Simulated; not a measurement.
The parent structure is Fe2Si (space group P-3m1, No. 164; a = 3.926 Å, c = 4.834 Å; ferromagnetic; a cell from a computed database, its experimental status unchecked).

(Cell as relaxed with PBE.)

Levels (PAW, earlier PAW set): PBE (420 eV, without spin-orbit coupling); r2SCAN (500 eV, no SOC).

Each level relaxes its own structure.

```json
[
 {"base": "volume per atom", "PBE": "10.76 Å³", "r2SCAN": "10.62 Å³"},
 {"base": "lattice parameter a", "PBE": "3.926 Å", "r2SCAN": "3.906 Å"},
 {"base": "band gap", "PBE": "zero", "r2SCAN": "zero"},
 {"base": "largest site moment", "PBE": "2.56 μB", "r2SCAN": "2.77 μB"}
]
```

Modification: cell and atoms relaxed at a pressure of 4.5 GPa.

```json
[
 {"quantity": "c/a ratio", "PBE": "1.231", "r2SCAN": "(withheld)"},
 {"quantity": "volume per atom", "PBE": "10.56 Å³", "r2SCAN": "(withheld)"},
 {"quantity": "largest site moment", "PBE": "2.54 μB", "r2SCAN": "(withheld)"}
]
```

### Question
Predict the r2SCAN column.

### Answer

- c/a ratio, r2SCAN: 1.234
- volume per atom, r2SCAN: 10.40 Å³
- largest site moment, r2SCAN: 2.76 μB

PBE's c/a ratio lies 0.003 below r2SCAN's; PBE's volume per atom lies 0.16 Å³ above r2SCAN's (1.6 %); PBE's largest site moment lies 0.22 μB below r2SCAN's. Neither level is exact; r2SCAN is the comparison here, not a measurement.

Other magnetic orders, which the real material may have, were not ruled out. Load acts through the strain it causes; cell and atoms are relaxed under it. Stability against distortions was not tested. Seeded moments were not kept for the base.
